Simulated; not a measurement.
**N on the (101) surface of alpha cristobalite (a metastable polymorph) (every outer O closed by H; a constructed slab, bottom: O), one in a cell of 44 Å², started at the site 'top H #2'**

Host crystal: alpha cristobalite, with a band gap (PBE, scalar-relativistic without spin-orbit coupling).

The numbers are results of PBE (plane waves to 420 eV, PAW), not measurements.

Set-up: 31 atoms, 9.2 Å thick at the start with caps and adatoms under the adsorbate (thin: gaps and levels are the slab's own); mesh 4x3x1; 0.01 eV smearing; dipole correction on; 15 atoms held, the rest relaxed; no symmetry held; spin-polarised, ending with about 1.0 μB a cell; orders that need a larger cell were not tried, no spin-orbit, no U, no dispersion correction. At the end it is bonded to O. In PBE it is, or lies within 0.03 eV of, the lowest of the starts that converged.

| Quantity | Value |
|---|---|
| energy of the end state, in which the adsorbate took H from the surface, giving HN, against ½ N2(g) | 3.63 eV |
| gap of the slab on its k-mesh | 1.98 eV |
| highest filled level below the top vacuum level | 6.15 eV |
| change of the step from the bottom to the top vacuum level, against the clean slab | 0.83 eV |
| energy released by relaxation | 5.16 eV |
| height of the binding atom over the mean of the host atoms within 0.3 Å of the top one | 0.328 Å |
| magnetic moment of the cell | 1.00 μB |
| largest move of a host atom (the H that passed from O to N; Si and O move far less) | 2.58 Å |
| caution | the clean host was not checked against rearrangement in a larger or rattled cell |
| caution | the host itself rearranges in this cell, so the energy holds part of a reconstruction |
| note | in the relaxation the adsorbate left its starting site by 1.5 Å |
| cost | very roughly 100 core-minutes |

A negative adsorption energy means that the adsorbate is more stable on the surface than in its reference.
